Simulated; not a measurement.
For a hypothetical form of Ge with its atoms on a pyrochlore lattice (corner-sharing tetrahedra), not the diamond structure of real germanium (Fd-3m, No. 227, 4 atoms in the primitive cell; start COD 1563565), PBE (PAW) gives:

equilibrium lattice constant a: 7.617 Å
cohesive energy: 3.15 eV/atom

Question: What does r²SCAN+rVV10 (PAW) give for the same quantities?

Answer: 
- lattice constant a: 7.461 Å (drops by 2.0 %)
- cohesive energy: 3.32 eV/atom (rises by 0.17 eV/atom)

Changes are worked out from the printed values.

Unless a cell is named, each level is at its own relaxed cell (PBE 27.62, r²SCAN+rVV10 25.96 Å³/atom).

Caveats: the relaxation could not lower the start's symmetry, so the cell can be a saddle point above a distorted one (PBE, r²SCAN+rVV10). The program's density-functional and Hartree–Fock values are scalar-relativistic unless marked +SOC, with PAW data made under PBE.
